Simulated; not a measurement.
## A computed series for V2O3: pressure series

Start from V$_{2}$O$_{3}$ in the corundum structure (space group R-3c, No. 167; a = 4.7752 Å, c = 14.2339 Å (hexagonal axes); ferromagnetic in a low-moment state, with about 0.8 μB on each V, well below the 2 μB of high-spin V³⁺; a high-spin state can have a different cell and c/a ratio).

Cell and atoms are relaxed at each pressure.

The values are results of Kohn–Sham DFT with the PBEsol functional, run with PAW and 420 eV plane waves, no SOC, earlier PAW set, not measurements.

Notes on the quantities. enthalpy: H = E + PV relative to the base's energy.

```csv
change,c/a ratio,enthalpy,shortest interatomic distance
base,2.981,–,3.680 bohr
pressure −2 GPa,2.976,-0.12 eV/atom,3.691 bohr
pressure −1 GPa,2.978,-0.06 eV/atom,3.686 bohr
pressure 0.9 GPa,2.983,+0.05 eV/atom,3.676 bohr
pressure 2.1 GPa,2.986,+0.12 eV/atom,3.669 bohr
pressure 4.5 GPa,2.992,+0.26 eV/atom,3.658 bohr
pressure 9 GPa,?,+0.52 eV/atom,?
pressure 15 GPa,3.018,+0.85 eV/atom,3.611 bohr
pressure 22.5 GPa,3.038,+1.26 eV/atom,3.582 bohr
pressure 30 GPa,3.059,+1.67 eV/atom,3.556 bohr
```

Question: Some entries are withheld; estimate them.

Answer: 
- pressure 9 GPa, c/a ratio: 3.003
- pressure 9 GPa, shortest interatomic distance: 3.637 bohr

The magnetic state is the one reached from the starting moments; the real material's order can differ, and small cells can't hold many antiferromagnetic ones. Load acts through the strain it causes; cell and atoms are relaxed under it. Whether these cells are dynamically stable was not tested. Competing high-pressure phases were not computed. No Hubbard U is applied, and correlation can decide whether such a compound is a metal. The base started in P-1 and relaxed to R-3c at this level.
